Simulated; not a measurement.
ZnTe (I-4m2), PBEsol with spin-orbit coupling, rigid bands: Condition of this run: biaxial stress xx = yy = 1 GPa (compression positive) (the target of the relaxation). band gap 0.97 eV, N_c = 6.18e17 cm⁻³ and N_v = 5.13e18 cm⁻³ at 300 K, conductivity masses along y (a = (0.00, 2.99, 3.08) Å; b = (2.99, 0.00, 3.08) Å; c = (2.99, 2.99, 0.00) Å) of 0.0889 mₑ (electrons) and 0.357 mₑ (holes). Take k_BT = 0.02585 eV.

Q: What thermal injection velocity √(2k_BT/πm) limits a ballistic channel along the direction named?

A: 1.80e7 cm/s for electrons and 9.00e6 cm/s for holes, a ratio of √(m_h/m_e) = 2.00, for dilute carriers.

Q: Find the intrinsic carrier density and the intrinsic Fermi level.

A: n_i = √(N_c N_v) exp(−E_g/2k_BT) = 1.78e18 × exp(−18.76) = 1.3e10 cm⁻³. The level lies (k_BT/2) ln(N_v/N_c) = 27 meV from mid-gap (positive towards the conduction band). Each 0.1 eV added to the gap lowers n_i by a factor of 6.9.

Q: What built-in voltage has an abrupt junction with N_A = 1e16 and N_D = 1e17 cm⁻³, all dopants ionised?

A: V_bi = E_g/e − (k_BT/e) ln(N_c N_v/(N_A N_D)) = 0.97 − 0.02585 × 8.06 = 0.76 V. It follows the computed gap one for one.

Rigid, parabolic bands with the computed gap; masses take one relaxation time for all states. PBEsol makes the gap of ZnTe much too small, so the real intrinsic density is lower by many orders of magnitude and the real built-in voltage is higher.
